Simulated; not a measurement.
A self-consistent single point of MnS (Fm-3m, 2 atoms in the cell) with the unnamed code.

Computed with PBE, harder PAW files (source: dft) (plane waves; the unnamed code).

```xyz
2
Lattice="0.0000 2.6118 2.6118 2.6118 0.0000 2.6118 2.6118 2.6118 0.0000" Properties=species:S:1:pos:R:3 pbc="T T T"
Mn     0.0000     0.0000     0.0000
S      2.6118     2.6118     2.6118
```
Moments meant for the start (each program seeds them in its own way; μB, in the order of the atoms Mn S): 4.0 0.0.

Reference input (self-consistent single point, DFT, PBE, plane waves, harder PAW files (source: dft)): basis.ecutwfc = 720 eV; kpoints.mp_grid.grid = 9 9 9; hamiltonian.xc = pbe; hamiltonian.pseudopotentials = {kind: paw, source: dft}; magnetization.spin_polarized = true; scf.occupations.method = cold; scf.occupations.width = 0.05 eV. This run's input differs from it in these lines:

Unnamed-code input:
```diff
@@ -13,3 +13,3 @@
   mp_grid:
-    grid: [9, 9, 9]
+    grid: [7, 7, 7]
 hamiltonian:
@@ -24,3 +24,3 @@
     method: cold
-    width: 0.05
+    width: 0.1
 output:
```

Output, abridged:

```
SCF iter   1: F=—  HF=-4801.866992 eV  |F-HF|=—  |Δ(HF+E_count)|=         —  Δρ=7.59e-2 (↑7.59e-2 ↓1.63e-2)  dr2=2.27e0  dr2_m=4.46e-1  M=4.516 μB ∫|m|=4.516 μB  β_m=0.30  ethr=3.10e-3  ⟨swp⟩=6.2  Hψ=4116  notcnv=0
Mixer restart at iter 1: flushing history
all-band conjugate gradients solve this SCF's bands
preconditioner: auto → Kerker (q_TF=auto, 2.498 Å⁻¹)
spin=Collinear: Kerker preconditioning applied to the charge; magnetization (m = ρ↑ − ρ↓) channel mixes plain (no charge-response kernel on spin).
   [... lines left out ...]
SCF iter   9: F=—  HF=-4801.824219 eV  |F-HF|=—  |Δ(HF+E_count)|=   8.23e-7  S|Δr|=    0.00e0  Δρ=7.84e-5 (↑7.84e-5 ↓3.96e-5)  dr2=3.98e-6  dr2_m=1.61e-7  M=4.706 μB ∫|m|=4.707 μB  β_m=0.72  ethr=1.03e-8  ⟨swp⟩=2.0  Hψ=1043  notcnv=0  defer=63
SCF iter  10: F=-4801.824217 eV  HF=-4801.824217 eV  |F-HF|=4.13e-8  |Δ(HF+E_count)|=   1.18e-6  S|Δr|=    0.00e0  Δρ=6.00e-6 (↑5.46e-6 ↓6.00e-6)  dr2=4.36e-8  dr2_m=5.42e-10  M=4.706 μB ∫|m|=4.707 μB  ethr=4.76e-10  ⟨swp⟩=6.3  Hψ=3341  notcnv=0
SCF 1 converged in 10 iterations: F = -4801.824217 eV  dr2 = 4.36e-8
Stability not checked (fill_not_monotonic)
Magnetization: 4.7062 μB (12.8531 up, 8.1469 down)
Absolute magnetization: 4.7063 μB (∫|ρ↑−ρ↓|, with the PAW one-centre terms)
Spin contamination: 0.0315 ħ² per cell (⟨S²⟩ above its minimum at these occupations)
Per-site moments (μB) at R_I (Å): [(4.215779855526173, 1.0773675000000003), (0.14316101542168502, 1.0773675000000003)]
Free energy (F): -4801.824217 eV
Internal energy: -4801.824328 eV  (E = F + TS)
E sigma→0 (E₀):  -4801.824254 eV
Entropy (-TS):   0.000111 eV (0.055 meV/atom)
Fermi energy:    10.611272 eV
   [... lines left out ...]
  atom   2  S     -0.00000000    -0.00000000     0.00000000
--- Stress (GPa, compression-positive) ---
       -3.642683      -0.000000      -0.000000
        0.000000      -3.642683       0.000000
        0.000000      -0.000000      -3.642683
  P = ⅓ Tr σ = -3.6427 GPa (-36.427 kbar)
  The stress holds the Pulay correction. Without it, at fixed plane waves, as pw.x and ABINIT print it: P = -3.6628 GPa
```

The run converged in 10 iterations. Against the reference run the free energy drops by 4.0 meV/atom, the pressure goes from -3.44 to -3.64 GPa and the size of the net moment hardly changes (2.36 to 2.35 μB/atom).

The starting cell comes from a database of published, mostly measured structures (it also holds non-ambient and calculated ones), without a prior relaxation at this level. With one magnetic atom in the cell only a parallel order is possible. Rocksalt MnS is really an antiferromagnetic insulator, so this ferromagnetic, metallic state isn't its ground state, and the pressure and moment belong to the parallel order. With a pressure of about -4 GPa the cell is away from its equilibrium volume at this level. The unnamed code's pressure includes its estimate of the finite-basis (Pulay) stress.
